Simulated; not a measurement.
The (111) (indexed on the two-atom tetragonal cell) surface of TiAl in its 1x1 cell (cut with top plane Ti, bottom plane Ti), outermost plane spacing 0.90 Å in the ideal cut (one of several cuts of this face), with 1 Ti a cell over the bulk's ratio

The numbers are results of PBE (plane waves to 420 eV, PAW), not measurements.

Slab: 13 atoms, Al6Ti7, 10.8 Å thick at the start; k 10x8x1, smearing 0.1 eV, dipole-corrected; all atoms relaxed; held to the part of the start's symmetry that mesh and held atoms allow; no spin, no spin-orbit, no U.

| Quantity | Result |
|---|---|
| work function of the top face | 3.08 eV |
| energy released by relaxation | 0.15 eV |
| cost | about 7 core-minutes (a rough figure) |
